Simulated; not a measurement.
We consider antifluorite Rb₂S, described by HSE06 (PAW).

Numerical settings: plane-wave cutoff 460 eV, 6×6×6 k mesh, Fermi–Dirac smearing 0.01 eV, scalar-relativistic PAW data made under PBE.

A third-order Birch–Murnaghan fit to the energies gives V0 = 39.277 Å³/atom, B0 = 16.9 GPa, B′ = 4.5.

```json
[
 {"V (Å³/atom)": "37.315", "P (GPa)": "0.972"},
 {"V (Å³/atom)": "38.297", "P (GPa)": "[?]"},
 {"V (Å³/atom)": "39.260", "P (GPa)": "0.007"},
 {"V (Å³/atom)": "40.260", "P (GPa)": "[?]"},
 {"V (Å³/atom)": "41.242", "P (GPa)": "[?]"}
]
```

Problem. Estimate the withheld pressures from this fit; the answers are the runs' own values.

Solution. 
- 38.297, P (GPa): 0.453
- 40.260, P (GPa): -0.396
- 41.242, P (GPa): -0.742

The formula P = (3/2) B0 (x^(7/3) − x^(5/3)) [1 + (3/4)(B′ − 4)(x^(2/3) − 1)] with x = V0/V meets the computed pressures within 0.01 GPa when these rounded values are put in.

Note: the volume lies 5 % above that of the published cell.

Computed values are for the static lattice.

The result took around 18 core-minutes (rough).

The program is a first-principles code.
